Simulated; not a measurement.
Base system: TiO2 in the anatase structure (space group I4_1/amd, No. 141).

```xyz
6
Lattice="-1.8849 1.8849 4.7761 1.8849 -1.8849 4.7761 1.8849 1.8849 -4.7761" Properties=species:S:1:pos:R:3 pbc="T T T"
Ti     0.0000     1.8849     2.3880
Ti     0.0000     0.0000     0.0000
O      0.0000     1.8849     4.3703
O      0.0000     0.0000     7.5699
O      0.0000     1.8849     0.4058
O      0.0000     0.0000     1.9823
```

The other end (x = 1) is TiS$_{2}$ in the anatase structure (space group I4_1/amd, No. 141; a hypothetical phase, not in the database extracts checked): 18.82 Å³/atom, gap zero; this end may not be an ambient phase.

Level of theory: PBEsol (plane waves to 420 eV, PAW, without spin-orbit coupling).

Base values:

| Quantity | Result |
|---|---|
| Band gap | 2.11 eV |

It is then changed as follows: S replaces 62.5 % of the O, ordered in a cell of 12 atoms (starting symmetry P1) and fully relaxed.

Tabulated Pauling electronegativity and covalent radius: O 3.44, 0.66 Å; S 2.58, 1.05 Å.

Starting cell:

```yaml
crystal:
  lattice:
    - [-4.23190, 4.23190, 0.00000]
    - [-4.23190, -4.23190, 0.00000]
    - [2.11595, -2.11595, 5.36165]
  atoms:
    - { symbol: Ti, position: [0.50000, 0.75000, 0.50000] }
    - { symbol: Ti, position: [0.00000, 0.25000, 0.50000] }
    - { symbol: Ti, position: [0.00000, 0.00000, 0.00000] }
    - { symbol: Ti, position: [0.50000, 0.50000, 0.00000] }
    - { symbol: S, position: [0.70752, 0.75000, 0.91504] }
    - { symbol: O, position: [0.20752, 0.25000, 0.91504] }
    - { symbol: O, position: [0.79248, 0.00000, 0.58496] }
    - { symbol: S, position: [0.29248, 0.50000, 0.58496] }
    - { symbol: S, position: [0.29248, 0.75000, 0.08496] }
    - { symbol: S, position: [0.79248, 0.25000, 0.08496] }
    - { symbol: O, position: [0.20752, 0.00000, 0.41504] }
    - { symbol: S, position: [0.70752, 0.50000, 0.41504] }
```

Q: Predict the new mixing energy, band gap, gap character and deviation of the volume from the linear.

A: The mixing energy is +0.06 eV/atom (to 0.01 eV only: unlike meshes or grids) (against an end that may be hypothetical); the band gap shrinks by 1.362 eV, from 2.11 eV to 0.74 eV; the gap character (in this cell's own zone, which can be folded) is indirect, k = (0, 0.167, 0.167) in the run's primitive reciprocal basis → U₂; the deviation of the volume from the linear (Vegard-type) interpolation amounts to +3.9 %.

Each cell is one ordered arrangement of few atoms, which overstates ordering effects compared with a random alloy. Whether these cells are dynamically stable was not tested. The base started in C2/c and relaxed to I4_1/amd at this level. The final runs are not spin-polarised. TiS2 changed shape or symmetry markedly on relaxing and may have left the parent's structure type. The zero or small gap of TiS2 can change with the level of theory. k-point labels follow each cell's own Brillouin zone.

The program is a first-principles code.
